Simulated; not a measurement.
The starting structures come from a database of crystals and need not be the phases stable at ambient conditions.

Here is the system:

```
CELL_PARAMETERS angstrom
      5.52233     0.00000     0.00000
      0.00000     5.52233     0.00000
      2.76117    -2.76117     3.92263
ATOMIC_POSITIONS crystal
  Sr 0.25000 0.25000 0.50000
  Sr 0.75000 0.75000 0.50000
  Ti 0.00000 0.00000 0.00000
  Ti 0.50000 0.50000 0.00000
  O  0.22904 0.27096 0.00000
  O  0.77096 0.72904 0.00000
  O  0.72904 0.22904 0.00000
  O  0.27096 0.77096 0.00000
  O  0.25000 0.75000 0.50000
  O  0.75000 0.25000 0.50000
```

Space group of this cell: I4/mcm. The cell is taken as given; by r2SCAN its mean pressure is -0.8 GPa.

Calculation: r2SCAN (plane waves, PAW).

The current runs along the normal of the first two printed vectors; no spin-orbit coupling. Scaled by the factor s: both lengths across the current (ions clamped). Meshes 8×8×8 and 6×6 across the current in all rows.

```csv
s,mean pressure (GPa),band gap (eV)
0.98,7.5,?
1.00,-0.8,2.33
1.02,-7.4,2.21
```

Q: Take the slope of the band gap against ln s from the two given rows, extrapolate to s = 0.98, and say what the run there gives.

A: Slope = (2.21 − 2.33) / ln 1.02 = -6.06 eV. The line gives 2.33 + (-6.06) × ln 0.98 = 2.45 eV. The run gives 2.43 eV, slightly below the line: the gap rises a little less on compression than it falls on stretching.
